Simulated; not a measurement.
Starting structure for H2 on the (0001) surface of quartz-type GeO2 (a metastable polymorph) (every outer O closed by H; a constructed slab, bottom: O), one in a cell of 22 Å², started at the site 'top O'.

Host crystal: quartz-type GeO2, with a band gap (PBE, scalar-relativistic without spin-orbit coupling).

```yaml
crystal:
  lattice:
    - [5.09018, 0.00000, 0.00000]
    - [-2.54509, 4.40823, 0.00000]
    - [0.00000, 0.00000, 29.50000]
  atoms:
    - { symbol: O, position: [0.60225, 0.76653, 0.36411] }
    - { symbol: O, position: [0.28752, 0.09271, 0.37404] }
    - { symbol: Ge, position: [0.41913, 0.44698, 0.40092] }
    - { symbol: O, position: [0.06489, 0.41228, 0.41565] }
    - { symbol: O, position: [0.62905, 0.52883, 0.45214] }
    - { symbol: Ge, position: [0.94908, 0.49977, 0.46728] }
    - { symbol: O, position: [0.22978, 0.85543, 0.48865] }
    - { symbol: O, position: [0.86023, 0.22508, 0.51028] }
    - { symbol: Ge, position: [0.50456, 0.94449, 0.53165] }
    - { symbol: O, position: [0.53369, 0.62453, 0.54680] }
    - { symbol: O, position: [0.41803, 0.06085, 0.58331] }
    - { symbol: Ge, position: [0.45348, 0.41540, 0.59806] }
    - { symbol: O, position: [0.10040, 0.28464, 0.62526] }
    - { symbol: O, position: [0.77431, 0.59853, 0.63465] }
    - { symbol: H, position: [0.82468, 0.86382, 0.36625] }
    - { symbol: H, position: [0.43445, 0.02195, 0.36918] }
    - { symbol: H, position: [0.02908, 0.43143, 0.62983] }
    - { symbol: H, position: [0.87108, 0.82097, 0.63271] }
    - { symbol: H, position: [0.69966, 0.59852, 0.69770] }
    - { symbol: H, position: [0.84896, 0.59852, 0.69770] }
```

The numbers are results of PBE with D3(BJ) dispersion (plane waves to 420 eV, PAW), not measurements.

Set-up: 20 atoms, 8.0 Å thick at the start with caps and adatoms under the adsorbate (thin: gaps and levels are the slab's own); mesh 5x5x1; 0.01 eV smearing; dipole correction on; 9 atoms held, the rest relaxed; no symmetry held; no spin, no spin-orbit, no U. Held atoms (counted from 1): 1, 2, 3, 4, 5, 6, 7, 15, 16.

Problem. Which atoms move most when this structure relaxes, how far, and what energy is gained?

Solution. the energy falls by 0.78 eV. At the end no host atom lies within bonding distance. In D3-corrected PBE this state lies 0.04 eV over the lowest of the starts that converged ('top H #2'). Moves over a fifth of the largest (Å, atoms counted from 1):

```json
[
 {"atom": "H20", "Δx": "-0.07", "Δy": "-0.30", "Δz": "1.46"},
 {"atom": "H19", "Δx": "0.53", "Δy": "-0.27", "Δz": "0.72"}
]
```

Path of the relaxation:

| step | E − E_final (eV) | largest force component (eV/Å) |
|---|---|---|
| 1 | 0.779 | 2.175 |
| 5 | 0.039 | 0.200 |
| 9 | 0.020 | 0.034 |
| 13 | 0.016 | 0.009 |
| 19 | 0.013 | 0.090 |
| 24 | 0.007 | 0.088 |
| 28 | 0.001 | 0.027 |
| 34 | 0.000 | 0.012 |
